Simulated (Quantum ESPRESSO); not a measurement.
σxx against uniaxial strain in antifluorite Be2C (space group 225): C11 (Quantum ESPRESSO, PBE)

```
CELL_PARAMETERS angstrom
      0.00000     2.16617     2.16617
      2.13368     0.00000     2.16617
      2.13368     2.16617     0.00000
ATOMIC_POSITIONS crystal
  Be 0.25000 0.25000 0.25000
  Be 0.75000 0.75000 0.75000
  C  0.00000 0.00000 0.00000
```

Method: PBE, GBRV 1.5 ultrasoft (PBE) pseudopotentials (plane waves; Quantum ESPRESSO). Settings: ecutwfc = 52 Ry; ecutrho = 260 Ry; occupations = smearing; smearing = fermi-dirac; degauss = 0.000734986 Ry; potentials = {Be: be_pbe_v1.4.uspp.F.UPF, C: c_pbe_v1.2.uspp.F.UPF}; K_POINTS = automatic 14 14 14 0 0 0; conv_thr = 1e-10 Ry; mixing_beta = 0.4. The cell above is the first row's. The rows stretch one cube axis (x) by the strain ε and hold the other two. Stress is positive in tension. In all rows fractional positions and the k mesh are held.

| ε (%) | σxx (GPa) |
|---|---|
| -1.5 | -8.82 |
| -1.0 | -5.82 |
| -0.5 | -2.88 |
| 0.0 | 0.00 |
| 0.5 | 2.83 |
| 1.0 | 5.60 |
| 1.5 | 8.32 |
| 2.0 | ? |

The 7 complete rows are fitted with a parabola, σxx against ε. Least squares gives σxx = 0.002 + 5.7121·ε - 0.1119·ε². Residuals (row less fit): -0.002, 0.002, 0.002, -0.002, 0.000, -0.002, 0.002; standard error 0.002 (degrees of freedom: 4). The slope at ε = 0, 5.7121 GPa per cent, gives C11 ≈ 100 × 5.7121 = 571 GPa, for the static lattice.

Predict the withheld σxx at ε = 2.0 from the fit, and compare with the calculation.

σxx = 0.002 + 5.7121 × 2.0 - 0.1119 × 2.0² = 10.979 GPa. The calculation gives 10.99 GPa, 0.011 GPa above the prediction (0.1 % of the range of σxx in the table). The row lies outside the fitted rows, so this is an extrapolation.

Carrying the step between the two nearest rows on in a straight line would have given 11.04, off by 0.05; series whose last step already gives the withheld value aren't shown. The reference cell has the volume at which an earlier scan in this program and functional put its minimum by a fit. The runs keep the symmetry of the cell, so they don't test it for distortions. The unstrained cell stands at a pressure of 0.00 GPa, and the constants belong to that pressure. By symmetry this strain leaves no force on the atoms; the largest in the rows is 0.000 eV/Å. Cutoffs and mesh are single choices, not tested for convergence of this quantity. Series with a scatter that would blur these digits, or in which a gap closes, are not shown. Strain series were run only where this level's volume lies within 10 % of a first guess from the measured size.
